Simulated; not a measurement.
A 96-atom cell of Ge on the Al site (broken-bond start) in wurtzite AlN, charge 0, off equilibrium (a step of a relaxation). Method: PBE, PAW (plane waves to 420 eV). 2×2×2 shifted k-points, spin-polarised from a moment of 1 μB. The relaxation began from the geometry relaxed at the charge before, with small random moves. Other starts of this defect can end lower.

```
96
Lattice="9.391 0.000 0.000 0.000 10.844 0.000 0.000 0.000 10.036" Properties=species:S:1:pos:R:3 pbc="T T T"
Ge    -0.002     1.807     5.036
Al    -0.003     3.630     2.448
Al     1.577     0.891     2.448
Al     1.573     4.537     4.986
N     -0.004     1.805     1.889
N     -0.002     3.696     4.331
N      1.631     0.860     4.332
N      1.576     4.523     1.886
Al    -0.002     1.805    10.017
Al    -0.003     3.642     7.551
Al     1.590     0.884     7.553
Al     1.571     4.525    10.018
N     -0.002     1.804     7.099
N     -0.002     3.633     9.456
N      1.580     0.890     9.457
N      1.561     4.519     6.906
Al    -0.002     7.228     4.993
Al    -0.002     9.028     2.483
Al     1.565     6.325     2.486
Al     1.576     9.917     4.985
N     -0.002     7.223     1.890
N     -0.001     9.033     4.398
N      1.570     6.335     4.400
N      1.563     9.923     1.888
Al    -0.002     7.226    10.012
Al    -0.003     9.036     7.502
Al     1.565     6.329     7.503
Al     1.567     9.924    10.020
N     -0.002     7.230     6.907
N     -0.002     9.033     9.414
N      1.565     6.327     9.415
N      1.569     9.939     6.906
Al     3.142     1.805     4.988
Al     3.131     3.614     2.483
Al     4.693     0.900     2.489
Al     4.693     4.514     4.994
N      3.139     1.812     1.887
N      3.129     3.612     4.398
N      4.693     0.900     4.402
N      4.693     4.518     1.889
Al     3.139     1.808    10.020
Al     3.126     3.612     7.501
Al     4.694     0.900     7.501
Al     4.693     4.514    10.010
N      3.127     1.801     6.906
N      3.129     3.613     9.414
N      4.693     0.900     9.414
N      4.693     4.512     6.907
Al     3.136     7.225     4.995
Al     3.131     9.032     2.487
Al     4.693     6.322     2.484
Al     4.694     9.936     4.992
N      3.130     7.227     1.890
N      3.136     9.023     4.399
N      4.693     6.317     4.398
N      4.693     9.937     1.890
Al     3.131     7.226    10.013
Al     3.132     9.028     7.503
Al     4.693     6.318     7.505
Al     4.693     9.937    10.014
N      3.132     7.224     6.908
N      3.131     9.030     9.416
N      4.693     6.321     9.417
N      4.694     9.937     6.908
Al     6.245     1.807     4.987
Al     6.255     3.614     2.482
Al     7.811     0.894     2.448
Al     7.815     4.537     4.985
N      6.248     1.812     1.887
N      6.259     3.611     4.399
N      7.758     0.860     4.331
N      7.811     4.523     1.887
Al     6.248     1.808    10.020
Al     6.260     3.612     7.502
Al     7.797     0.887     7.553
Al     7.815     4.526    10.019
N      6.260     1.801     6.907
N      6.258     3.613     9.414
N      7.806     0.890     9.456
N      7.827     4.520     6.907
Al     6.251     7.225     4.995
Al     6.256     9.032     2.486
Al     7.822     6.325     2.486
Al     7.811     9.918     4.985
N      6.257     7.226     1.890
N      6.250     9.024     4.399
N      7.817     6.335     4.400
N      7.824     9.922     1.887
Al     6.256     7.226    10.012
Al     6.255     9.029     7.503
Al     7.822     6.329     7.503
Al     7.819     9.925    10.020
N      6.255     7.224     6.908
N      6.255     9.030     9.416
N      7.821     6.327     9.416
N      7.818     9.938     6.905
```

Task: Which atoms (counted from 1) feel the largest forces, and how much energy is released by the end of this relaxation?

Result: 
```csv
atom,Fx,Fy,Fz,size (eV/Å)
N71,-0.16,-0.09,0.34,0.39
N6,0.00,0.23,0.31,0.38
N7,0.13,-0.13,0.32,0.37
Al9,0.01,-0.02,-0.30,0.30
Ge1,0.00,0.00,-0.23,0.23
```
Relaxation lowers the energy by 0.026 eV.
